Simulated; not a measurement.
## Effect of Tl → Hg on Tl

Start from Tl in the hcp (Mg type) structure (space group P6_3/mmc, No. 194; a = 3.520 Å, c = 5.602 Å).

It is then changed as follows: every Tl is replaced by Hg, then cell and atoms are relaxed.

Calculations: r2SCAN/PAW, without spin-orbit coupling. k-mesh 16×16×9 (Γ-centred); smearing 0.05 eV (Fermi–Dirac), for the changed cell.

```tsv
quantity	base	changed	shift
volume per atom	30.05 Å³	28.02 Å³	-2.038 Å³
density	11.29 g/cm³	11.89 g/cm³	+0.60 g/cm³
lattice parameter a	3.520 Å	3.455 Å	-0.065 Å
c/a ratio	1.591	1.569	-0.022
space group	P6_3/mmc (No. 194)	P6_3/mmc (No. 194)	–
shortest interatomic distance	3.460 Å	3.365 Å	-0.095 Å
band gap	zero	zero	–
```

Final structure:

```
Hg
1.0
    3.45457     0.00000     0.00000
   -1.72729     2.99175     0.00000
    0.00000     0.00000     5.42130
Hg
2
Direct
  0.33333   0.66667   0.75000
  0.66667   0.33333   0.25000
```

Spin-orbit coupling, missing from the scalar runs, can matter with Hg. Stability against distortions was not tested. For Hg in this form, whether it has been made was not checked.
